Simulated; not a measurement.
Start from CsPbBr3 in the cubic perovskite structure (space group Pm-3m, No. 221; a = 5.8721 Å).

Perturbation: full substitution Pb → Os, then cell and atoms are relaxed.

Levels (PAW): PBEsol (420 eV, spin-orbit coupling left out); r2SCAN (500 eV, without spin-orbit coupling).

The geometry is relaxed with PBEsol.

- PBEsol pressure = 0.0 GPa
- PBEsol magnetic state = ferromagnetic
- PBEsol largest site moment = 1.23 μB

Q: Predict the pressure, magnetic state and largest site moment from r2SCAN.

A: The pressure goes from zero to 2.7 GPa; the magnetic state stays ferromagnetic; the largest site moment rises by 0.16 μB (1.23 μB → 1.39 μB).

Other magnetic orders, which the real material may have, were not ruled out. Single points use the geometry relaxed with PBEsol. Their cutoffs differ, which shifts pressures a little. No phonon test of stability was made. As relaxed here, CsOsBr3 is a hypothetical phase, not in the database extracts checked. No Hubbard U is applied, and correlation can decide whether such a compound is a metal. Many cubic perovskites are stable only at high temperature; tilts and polar distortions were not tested. This is not the structure that CsPbBr3 has at room temperature and ambient pressure.
